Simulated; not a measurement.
Adsorption energy and surface dipole of H on the 1x1 (111) surface of fcc Cu, one in a 1x1 cell, started at the site 'hollow Cu-Cu-Cu over Cu at depth 4.1 Å', worked from the runs' numbers; total energies count from the potentials' own zero.

Level of theory: PBE (plane waves to 420 eV, PAW).

Set-up: 5 atoms, 6.2 Å thick at the start under the adsorbate (thin: gaps and levels are the slab's own); mesh 12x12x1; 0.1 eV smearing; dipole correction on; 2 atoms held, the rest relaxed; symmetry of the start imposed; no spin, no spin-orbit, no U, no dispersion correction. At the end it is bonded to 3 Cu. In PBE it is, or lies within 0.03 eV of, the lowest of the starts that converged.

| quantity | value |
|---|---|
| slab with the adsorbate | -26515.730 eV |
| clean slab, same cell and mesh | -26499.760 eV |
| reference, ½ H2(g) | -15.872 eV |
| area of the cell | 5.71 Å² |
| change of the step from the bottom to the top vacuum level | -0.029 eV |

Question: What is the adsorption energy against this reference?

Answer: E(slab + adsorbate) − E(slab) − E(reference) = -0.10 eV, so in this state the adsorbate is more stable than in the reference, at a coverage of 17.53 a nm².
